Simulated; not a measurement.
Formation energies of neutral defects against the elements (graphite for carbon, diatomic gases, S8), in metastable zinc-blende AlN (eV), each at one geometry relaxed with PBE and evaluated with PBE, r2SCAN. Cell and caveats: 64-site cell; 2×2×2 shifted k-points; charged states image-corrected; no spin–orbit coupling; no Hubbard U; no band-filling correction, so neutral shallow donors such as O on the N site, whose extra electron sits in the conduction band, come out too high; corrections pass 1 eV, so highly charged states may be off by several tenths; flagged in the runs: for some of the defects a doubtful potential alignment, a strain field that reaches the edge of the cell.

| defect | x: PBE (eV) | y: r2SCAN (eV) |
|---|---|---|
| O on the N site | -0.57 | -0.21 |
| Ga on the Al site | 1.84 | 1.88 |
| Gd on the Al site | 2.01 | 1.96 |
| Si on the Al site | 2.23 | 2.78 |
| Zr on the Al site | 2.41 | 2.41 |
| Ce on the Al site | 3.18 | 2.94 |
| In on the Al site | 3.56 | 3.41 |
| Si on the N site | 8.35 | 8.81 |
| Al vacancy | 8.95 | ? |

Task: Fit a straight line to the 8 complete rows and predict the last.

Result: Means: x = 2.876, y = 2.998; Sxx = 44.858, Sxy = 45.606. Slope 45.606 / 44.858 = 1.02, intercept 2.998 − 1.02 × 2.876 = 0.06 eV; the rows scatter by 0.32 eV about the line, and R² = 0.99. Prediction: 0.06 + 1.02 × 8.95 = 9.19 eV. The calculation gave 9.28 eV, 0.09 eV above the line, within its scatter.
